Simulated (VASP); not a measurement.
# GaSb: energy against volume

GaSb (zinc blende, F-43m, 27.682 Å³/atom and stress up to 0.12 GPa in the relaxed cell, cube axes along x, y and z) under an equal strain ε along all three axes. LDA in VASP (plane waves, PAW), 480 eV, 10×10×10 Γ-centred mesh, Gaussian smearing 0.05 eV; ions are relaxed, or left where forces stay under 0.02 eV/Å, within the symmetry of each cell.

Here V stands for volume and E for E less E0.

```
volume (Å³/atom)  E less E0 (meV/atom)  pressure (GPa)
----------------  --------------------  --------------
25.265                               ?               ?
26.054                           20.63            4.08
26.455                           11.70            2.98
26.860                            5.38            1.95
27.269                            1.52            1.00
27.682                            0.00            0.12
28.100                            0.66           -0.67
28.521                            3.31           -1.42
28.947                            7.93           -2.12
29.377                           14.40           -2.76
```

Using the third-order Birch-Murnaghan form, a cubic in V^(-2/3), estimate the missing E at V = 25.265 from the other rows, showing the fit.

With u = V^(-2/3) - 0.1093, the rows have u = 0.0044847, 0.0033319, 0.0021969, 0.0010792, -0.0000214, -0.0011078, -0.0021752, -0.0032288, -0.0042664. Least squares gives E = 0.000 + 431.2·u + 909992·u² + 4335888·u³. Residuals (row less fit): 0.003, 0.001, -0.005, -0.011, 0.009, 0.027, -0.013, -0.019, 0.013; standard error 0.018 (degrees of freedom: 5). Its minimum lies at u = -0.0002373, so V0 = (0.1090627)^(-3/2) = 27.76. There d²E/du² = 1814000 and d³E/du³ = 2.602e7, so B0 = (4/9) × 27.76^(-7/3) × 1814000 × 0.160218 = 55.3 GPa (the last factor turns the table's units into GPa). At the withheld row, u = 0.0068414, so E = 0.000 + 431.2 × 0.0068414 + 909992 × 0.0068414² + 4335888 × 0.0068414³ = 46.930 meV/atom. The calculation gives 46.88 meV/atom, 0.050 meV/atom below the prediction (0.1 % of the range of E in the table). The row lies outside the fitted rows, so this is an extrapolation. From the scatter of the fitted rows alone, a prediction at this place has a standard error of 0.086 meV/atom, so the miss is 0.6 times that.

This level leaves no gap over 0.05 eV at strain 0.50, 1.00, 1.50, 2.00 %. Spin-orbit coupling is left out, which can shift these values for the heavy elements here. Other structures, which can take over under pressure, weren't tried. The same form fitted to the pressure column gives B0' = 4.9. Rows are the converged runs of the series near zero and its far end; series whose fitted rows scatter by over a few per cent of the range, as at a crossing or softening among them, aren't shown in this form.
